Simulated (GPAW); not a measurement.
A working GPAW input for Cd (P1, 4 atoms in the cell) (DFT PBE, plane waves, GPAW PAW datasets PBE (gpaw-data 1.0.1)):

```python
from ase import Atoms
from ase.units import GPa
from gpaw import GPAW

atoms = Atoms(['Cd', 'Cd', 'Cd', 'Cd'],
              cell=[[3.142199, 0.000000, 0.000000],
                    [-1.571099, 2.721224, 0.000000],
                    [0.000000, 0.000000, 10.110046]],
              positions=[[-0.002784, -0.007968, -0.003346],
                         [0.022143, -0.000533, 5.045924],
                         [-0.018008, 1.832265, 2.515561],
                         [1.569749, 0.897460, 7.606920]],
              pbc=True)

calc = GPAW(mode={'name': 'pw', 'ecut': 550},
            xc='PBE',
            kpts={'size': (6, 6, 2), 'gamma': True},
            occupations={'name': 'methfessel-paxton', 'width': 0.1, 'order': 1},
            nbands=-10,
            convergence={'density': 1e-05},
            symmetry={'symmorphic': False, 'tolerance': 0.0005},
            maxiter=100,
            txt='-')

atoms.calc = calc

energy = atoms.get_potential_energy()
print('Energy (eV):', round(energy, 6))
forces = atoms.get_forces()
print('Forces (eV/Ang):')
print(forces.round(5))
stress = atoms.get_stress()
print('Stress (GPa, Voigt):', (stress / GPa).round(4))
```

The run converged in 18 iterations: free energy E − TS (from the program's reference atoms) -3.4843 eV; Fermi level (on the code's own zero) 7.62 eV; pressure 2.03 GPa; largest force (vector length) 0.094 eV/Å. Each of these slips is then made, one at a time:

(1)
```diff
-              cell=[[3.142199, 0.000000, 0.000000],
-                    [-1.571099, 2.721224, 0.000000],
-                    [0.000000, 0.000000, 10.110046]],
-              positions=[[-0.002784, -0.007968, -0.003346],
-                         [0.022143, -0.000533, 5.045924],
-                         [-0.018008, 1.832265, 2.515561],
-                         [1.569749, 0.897460, 7.606920]],
+              cell=[[1.662780, 0.000000, 0.000000],
+                    [-0.831390, 1.440010, 0.000000],
+                    [0.000000, 0.000000, 5.350006]],
+              scaled_positions=[[-0.002350, -0.002928, -0.000331],
+                                [0.006949, -0.000196, 0.499100],
+                                [0.330931, 0.673324, 0.248818],
+                                [0.664470, 0.329800, 0.752412]],
-            maxiter=100,
+            maxiter=60,
```

(2)
```diff
-            nbands=-10,
+            nbands=22,
```

**Question.** Predict the outcome of each change.

**Answer.** 
(1) Cell lengths in the wrong unit (bohr against Å). The run ended unconverged after 60 iterations, with the message: gpaw.KohnShamConvergenceError: Did not converge! See text output for help..

(2) Too few bands. The program stopped before any SCF iteration, with the message: ValueError: Too few bands! Electrons: 48.000000, bands: 22.

The starting cell was generated: these elements placed on a structure prototype, without a prior relaxation; it need not be a known phase or ordering of this composition. Its atoms were displaced at random from the sites of space group no. 194. Without a gap this mesh is coarse (it stands for a supercell whose shortest vector is 19 Å).

Left out of this page: 5 runs of the series outside the window shown, repeating another row's setting, or not comparable.
